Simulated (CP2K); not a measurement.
A self-consistent single point of the (001) slab of Hf (cut from a parent of space group no. 194; 4 atoms in the cell) with CP2K.

Computed with LDA (Pade form), GPW, DZVP-MOLOPT-SR-GTH basis, GTH-PADE potentials (GTH_POTENTIALS) (CP2K).

```yaml
crystal:
  lattice:
    - [3.24250, 0.00000, 0.00000]
    - [-1.62125, 2.80809, 0.00000]
    - [0.00000, 0.00000, 19.56760]
  atoms:
    - { symbol: Hf, position: [0.33333, 0.66667, 0.30663] }
    - { symbol: Hf, position: [0.66667, 0.33333, 0.43554] }
    - { symbol: Hf, position: [0.33333, 0.66667, 0.56446] }
    - { symbol: Hf, position: [0.66667, 0.33333, 0.69337] }
```

Reference input (self-consistent single point, DFT PBE, GPW, DZVP-MOLOPT-SR-GTH basis, GTH-PBE potentials (GTH_POTENTIALS)): CUTOFF = 500 Ry; REL_CUTOFF = 50 Ry; SMEAR/METHOD = GAUSSIAN; SIGMA = 0.05 eV; KPOINTS/SCHEME = MONKHORST-PACK 9 9 1; XC_FUNCTIONAL = PBE; Hf/BASIS_SET = DZVP-MOLOPT-SR-GTH; Hf/POTENTIAL = GTH-PBE-q12; METHOD = GPW; EPS_DEFAULT = 1e-10; NGRIDS = 5; SCF_GUESS = ATOMIC. This run's input differs from it in these lines:

```diff
@@ -43,3 +43,3 @@
     &XC
-      &XC_FUNCTIONAL PBE
+      &XC_FUNCTIONAL PADE
       &END XC_FUNCTIONAL
@@ -75,3 +75,3 @@
       BASIS_SET DZVP-MOLOPT-SR-GTH
-      POTENTIAL GTH-PBE-q12
+      POTENTIAL GTH-PADE-q12
     &END KIND
```

Output, abridged:

```
 SCF WAVEFUNCTION OPTIMIZATION

  Step     Update method      Time    Convergence         Total energy    Change
     1 NoMix/Diag. 0.30E+00      -     0.73232911      -198.9794753627 -1.99E+02
     2 Broy./Diag. 0.30E+00      -     0.14112057      -196.4706281371  2.51E+00
     3 Broy./Diag. 0.30E+00      -     0.02943761      -197.0864151421 -6.16E-01
     4 Broy./Diag. 0.30E+00      -     0.07817063      -198.0333478242 -9.47E-01
     5 Broy./Diag. 0.30E+00      -     0.00306143      -198.3140959518 -2.81E-01
     6 Broy./Diag. 0.30E+00      -     0.00813075      -198.2427355078  7.14E-02
   [... 15 lines left out ...]
    22 Broy./Diag. 0.30E+00      -     0.00000570      -198.1749025065  4.56E-06
    23 Broy./Diag. 0.30E+00      -     0.00000441      -198.1748935083  9.00E-06
    24 Broy./Diag. 0.30E+00      -     0.00000129      -198.1748766970  1.68E-05
    25 Broy./Diag. 0.30E+00      -     0.00000027      -198.1748701129  6.58E-06
  *** SCF run converged in    25 steps ***

  Overlap energy of the core charge distribution:               0.00000000001728
  Self energy of the core charge distribution:               -290.15464296741749
  Core Hamiltonian energy:                                     62.06973560320409
  Hartree energy:                                              53.74054352428690
  Exchange-correlation energy:                                -23.83017954771197
  Smearing free energy correction:                             -0.00032672404069
  Fermi energy:                                                 0.10788618318181

  Total energy:                                              -198.17487011294565
  Total energy (extrapolated to sigma->0):                   -198.17470675092531

                     Mulliken Population Analysis

   [... lines left out ...]

 STRESS| Analytical stress tensor [bar]
 STRESS|                        x                   y                   z
 STRESS|      x       -1.00220245576E+05   6.73512434014E-02  -1.16408212675E-01
 STRESS|      y        6.73512434014E-02  -1.00220205632E+05   6.80397867488E-02
 STRESS|      z       -1.16408212675E-01   6.80397867488E-02  -8.10486604712E+04
 STRESS| 1/3 Trace                                            -9.38297038931E+04
```

The run converged in 25 iterations. Against the reference run the largest force goes from 0.997 to 1.483 eV/Å.

The starting cell comes from a database of computed structures (which also holds hypothetical and non-ambient phases and stackings), without a prior relaxation at this level. The slab is cut from that crystal, and its faces are unrelaxed. Its lattice was rescaled in the plane by a random factor within 2.5 % of one. Values carry the incompleteness of an atom-centred basis. Forces in this geometry exceed 1 eV/Å.

Cost on one core of a shared machine: roughly 50 s.
